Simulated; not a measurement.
## Several settings converged on SnSe (Pm, 8 atoms in the cell)

```
CELL_PARAMETERS angstrom
     11.62947     0.00000     0.00000
      0.00000     4.11387     0.00000
      0.00000     0.00000     4.68681
ATOMIC_POSITIONS crystal
  Sn 0.61879 0.75000 0.38722
  Sn 0.38121 0.25000 0.62345
  Sn 0.88121 0.25000 0.87655
  Sn 0.11879 0.75000 0.12345
  Se 0.14855 0.25000 0.50918
  Se 0.85145 0.75000 0.49082
  Se 0.35145 0.75000 0.00918
  Se 0.64855 0.25000 0.99082
```

Base method: PBE, PAW files (plane waves).

Base settings: basis.ecutwfc = 30.9 Ry; kpoints.mp_grid.grid = 1 3 2; hamiltonian.xc = pbe; hamiltonian.pseudopotentials = {kind: paw} (the program's default PAW files); scf.occupations.method = fixed.

The count of work is k-points × plane waves × bands × iterations; it is no time. 

**The cutoff for other potential files**

Level: DFT, PBE, plane waves, harder PAW files (source: dft).

In this ladder: hamiltonian.pseudopotentials = {kind: paw, source: dft}.

The second cell is the first with its lattice scaled by 0.98.

The mesh stays at the base's, so the ladder's end is converged at best in this setting alone.

The first pressure column holds the program's estimate of the finite-basis (Pulay) stress, which hides part of the cutoff error; the other is without it.

Only quantities that move along the ladder and can be compared are tabulated; the gap is left out on so coarse a mesh.

| basis.ecutwfc | free energy less the last step's (meV/atom) | energy of the compressed cell less the first (meV/atom) | pressure (GPa) | pressure without the Pulay estimate (GPa) | largest difference of a force vector from the last step's (eV/Å) | count of work / last |
|---|---|---|---|---|---|---|
| 21.3 Ry | 21182.48 | -205.11 | -1.50 | -599.55 | 0.528 | 0.11 |
| 25.7 Ry | 4103.55 | 108.25 | 1.50 | -153.14 | 0.037 | 0.14 |
| 33.1 Ry | 180.19 | 36.12 | 1.79 | -9.01 | 0.006 | 0.19 |
| 40.1 Ry | 3.52 | 35.59 | 1.81 | 1.46 | 0.000 | 0.28 |
| 47 Ry | 0.27 | 35.63 | 1.82 | 1.81 | 0.000 | 0.35 |
| 56.6 Ry | 0.13 | 35.62 | 1.82 | 1.81 | 0.000 | 0.47 |
| 70.6 Ry | 0.05 | 35.62 | 1.82 | 1.81 | 0.000 | 0.65 |
| 94.1 Ry | 0.00 | 35.62 | 1.82 | 1.81 | 0.000 | 1.0 |

Coarsest basis.ecutwfc that holds the pressure without the Pulay estimate within 0.1 GPa of the last step, with all finer ones: 47 Ry, at 0.35 of the last step's count of work; the step before is off by 0.36 GPa.

Coarsest basis.ecutwfc that holds the free energy within 0.5 meV/atom of the last step, with all finer ones: 47 Ry, at 0.35 of the last step's count of work; the step before is off by 3.5 meV/atom.

Coarsest basis.ecutwfc that holds the forces within 0.005 eV/Å of the last step, with all finer ones: 40.1 Ry, at 0.28 of the last step's count of work; the step before is off by 0.006 eV/Å.

The energy difference between the two cells stays within 1 meV/atom of the last step's from 33.1 Ry on, the total only from 47 Ry on: much of the error is common to both cells and cancels.

At the lowest cutoff the pressure without the Pulay estimate lies 601 GPa under the last step's, the usual sign of Pulay stress in an incomplete plane-wave basis.

**The density cutoff**

The second cell is the first with its lattice scaled by 0.98.

The mesh stays at the base's, so the ladder's end is converged at best in this setting alone.

Only quantities that move along the ladder and can be compared are tabulated; the gap is left out on so coarse a mesh.

| basis.ecutrho_ratio | free energy less the last step's (meV/atom) | energy of the compressed cell less the first (meV/atom) | pressure (GPa) | largest difference of a force vector from the last step's (eV/Å) |
|---|---|---|---|---|
| 2 | -14.38 | 35.04 | 2.30 | 0.011 |
| 3 | -0.21 | 35.54 | 1.82 | 0.000 |
| 4 | 0.00 | 35.55 | 1.81 | 0.000 |
| 5 | 0.00 | 35.55 | 1.81 | 0.000 |
| 6 | 0.00 | 35.55 | 1.81 | 0.000 |
| 8 | 0.00 | 35.55 | 1.81 | 0.000 |
| 10 | 0.00 | 35.55 | 1.81 | 0.000 |
| 12 | 0.00 | 35.55 | 1.81 | 0.000 |
| 16 | 0.00 | 35.55 | 1.81 | 0.000 |

Coarsest basis.ecutrho_ratio that holds the pressure within 0.2 GPa of the last step, with all finer ones: 3; the step before is off by 0.49 GPa.

Coarsest basis.ecutrho_ratio that holds the forces within 0.01 eV/Å of the last step, with all finer ones: 3; the step before is off by 0.011 eV/Å.

Coarsest basis.ecutrho_ratio that holds the energy of the compressed cell less the first within 0.2 meV/atom of the last step, with all finer ones: 3; the step before is off by 0.51 meV/atom.

The energy difference between the two cells stays within 1 meV/atom of the last step's from 2 on, the total only from 3 on: much of the error is common to both cells and cancels.

On the base run: the starting cell comes from a database of computed structures (which also holds hypothetical and non-ambient phases and stackings), without a prior relaxation at this level. Its lattice was rescaled by up to half a per cent. One atom was moved a little off its site on purpose.

Keys are those of the program.
